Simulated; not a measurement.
A computed series for SiO2: response to strain and stress

Consider a hypothetical layered SiO2 (space group P4_2/nmc, No. 137; a = 2.821 Å, c = 8.603 Å): sheets of corner-sharing SiO4 tetrahedra, stacked along c with no Si–O bonds between them. Axes: x, y, z lie along a, b, c of the conventional cell.

Atoms relax in every strained cell; under biaxial strain the out-of-plane vector relaxes, under stress the whole cell.

Computed with PBEsol (plane waves to 420 eV, PAW, no spin-orbit coupling).

Notes on the quantities. electron mass: principal values.

```csv
case,gap character,electron mass,band gap
base,"indirect, M–Γ (48 % along) → Γ","0.41, 0.41, 0.68 mₑ",5.03 eV
"biaxial strain +2.88 %, plane normal [001]","indirect, M–Γ (40 % along) → Γ","0.39, 0.39, 0.65 mₑ",4.49 eV
isotropic strain +3.03 %,"indirect, M–Γ (40 % along) → Γ","0.41, 0.41, 0.71 mₑ",4.47 eV
isotropic strain +5.84 %,"indirect, M–Γ (40 % along) → Γ","0.41, 0.41, 0.75 mₑ",3.93 eV
uniaxial strain ε_zz = +1.57 %,"indirect, M–Γ (48 % along) → Γ","0.41, 0.41, 0.69 mₑ",5.04 eV
```

Masses are band curvatures over ±0.01 Å⁻¹ around the edge. Each relaxation kept the symmetry of its starting cell; stability was not tested. The cell may lie outside the range where this phase exists. SiO2 in this structure type is a model phase that may not exist.

The program is a code for electronic structure.
